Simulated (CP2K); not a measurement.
Worked example: self-consistent single point of BeO (P6_3mc, 4 atoms in the cell) in CP2K.

Level of theory: LDA (Pade form), GPW, DZVP-MOLOPT-SR-GTH basis, GTH-PADE potentials (GTH_POTENTIALS) run with CP2K.

```
BeO
1.0
    2.71718     0.00000     0.00000
   -1.35859     2.35315     0.00000
    0.00000     0.00000     4.41322
Be O
2 2
Direct
  0.33333   0.66667   0.00016
  0.66667   0.33333   0.50016
  0.33333   0.66667   0.37734
  0.66667   0.33333   0.87734
```

Reference input (self-consistent single point, DFT PBE, GPW, DZVP-MOLOPT-SR-GTH basis, GTH-PBE potentials (GTH_POTENTIALS)): CUTOFF = 600 Ry; REL_CUTOFF = 50 Ry; KPOINTS/SCHEME = MONKHORST-PACK 9 9 5; XC_FUNCTIONAL = PBE; Be/BASIS_SET = DZVP-MOLOPT-SR-GTH; Be/POTENTIAL = GTH-PBE-q4; O/BASIS_SET = DZVP-MOLOPT-SR-GTH; O/POTENTIAL = GTH-PBE-q6; METHOD = GPW; EPS_DEFAULT = 1e-10; NGRIDS = 5; SCF_GUESS = ATOMIC. This run's input differs from it in these lines:

```diff
@@ -39,3 +39,3 @@
     &XC
-      &XC_FUNCTIONAL PBE
+      &XC_FUNCTIONAL PADE
       &END XC_FUNCTIONAL
@@ -73,3 +73,3 @@
       BASIS_SET DZVP-MOLOPT-SR-GTH
-      POTENTIAL GTH-PBE-q4
+      POTENTIAL GTH-PADE-q4
     &END KIND
@@ -77,3 +77,3 @@
       BASIS_SET DZVP-MOLOPT-SR-GTH
-      POTENTIAL GTH-PBE-q6
+      POTENTIAL GTH-PADE-q6
     &END KIND
```

Log, with long lists cut:

```
 SCF WAVEFUNCTION OPTIMIZATION

  Step     Update method      Time    Convergence         Total energy    Change
     1 NoMix/Diag. 0.30E+00      -     1.67619588       -61.8544182619 -6.19E+01
     2 Broy./Diag. 0.30E+00      -     0.12259513       -58.8166056228  3.04E+00
     3 Broy./Diag. 0.30E+00      -     0.08583380       -60.5942642569 -1.78E+00
     4 Broy./Diag. 0.30E+00      -     0.00930384       -61.3168861016 -7.23E-01
     5 Broy./Diag. 0.30E+00      -     0.00274952       -61.2874125567  2.95E-02
     6 Broy./Diag. 0.30E+00      -     0.00067846       -61.3380800829 -5.07E-02
   [... 3 lines left out ...]
    10 Broy./Diag. 0.30E+00      -     0.00000485       -61.3428047985  7.98E-05
    11 Broy./Diag. 0.30E+00      -     0.00000144       -61.3427948263  9.97E-06
    12 Broy./Diag. 0.30E+00      -     0.00000040       -61.3427959426 -1.12E-06
    13 Broy./Diag. 0.30E+00      -     0.00000009       -61.3427956347  3.08E-07
  *** SCF run converged in    13 steps ***

  Overlap energy of the core charge distribution:               0.00000000000096
  Self energy of the core charge distribution:               -109.79937244639549
  Core Hamiltonian energy:                                     24.78623730446093
  Hartree energy:                                              36.12927503427024
  Exchange-correlation energy:                                -12.45893552704852

  Total energy:                                               -61.34279563471188

                     Mulliken Population Analysis

 #  Atom  Element  Kind  Atomic population                           Net charge
       1     Be       1          3.280122                              0.719878
       2     Be       1          3.280122                              0.719878
   [... lines left out ...]

 STRESS| Analytical stress tensor [bar]
 STRESS|                        x                   y                   z
 STRESS|      x       -1.01655763200E+05   1.62594138077E+00   5.20452129189E-07
 STRESS|      y        1.62594138077E+00  -1.01654663748E+05  -3.00354494073E-07
 STRESS|      z        5.20452129189E-07  -3.00354494073E-07  -9.41931628475E+04
 STRESS| 1/3 Trace                                            -9.91678632651E+04
```

The run converged in 13 iterations. Against the reference run the pressure goes from 0.55 to -9.92 GPa and the gap on the mesh goes from 7.364 to 7.312 eV.

The starting cell comes from a database of computed structures (which also holds hypothetical and non-ambient phases and stackings), without a prior relaxation at this level. Its lattice was rescaled by a random factor within 2.5 % of one. Values carry the incompleteness of an atom-centred basis. With a pressure of about -10 GPa the cell is away from its equilibrium volume at this level.
